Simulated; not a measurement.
Take Ru in the hcp (Mg type) structure (space group P6_3/mmc, No. 194) as the base.

```yaml
crystal:
  lattice:
    - [2.70455, 0.00000, 0.00000]
    - [-1.35227, 2.34221, 0.00000]
    - [0.00000, 0.00000, 4.26010]
  atoms:
    - { symbol: Ru, position: [0.33333, 0.66667, 0.75000] }
    - { symbol: Ru, position: [0.66667, 0.33333, 0.25000] }
```

Cartesian axes are those of the cell as printed.

Computed with r2SCAN, without spin-orbit coupling.

Strains are applied to the cell and any free atomic positions relax; under biaxial strain the out-of-plane vector relaxes too.

One change was made to it. Results:

```tsv
quantity	base	after
shortest interatomic distance	4.991 bohr	4.876 bohr
pressure (mean of the normal stresses, compression positive)	0.0 GPa	28.3 GPa
band gap	zero	zero
```

Task: Which of these changes matches the shifts?
A) uniaxial strain ε_yy = −5.91 %
B) biaxial strain −1.39 %, plane normal [001], relaxed out of plane
C) biaxial strain −4.59 %, plane normal [001], relaxed out of plane

Result: C, biaxial strain −4.59 %, plane normal [001], relaxed out of plane. For comparison, the pressure in the other runs: biaxial strain −1.39 %, plane normal [001], relaxed out of plane gives 7.1 GPa; uniaxial strain ε_yy = −5.91 % gives 24.6 GPa.

Without a gap, meshes like the base's 20×20×11 leave anisotropic stresses uncertain by several tenths of a GPa, and small strain energies with them. No phonon test of stability was made. The final runs are not spin-polarised.
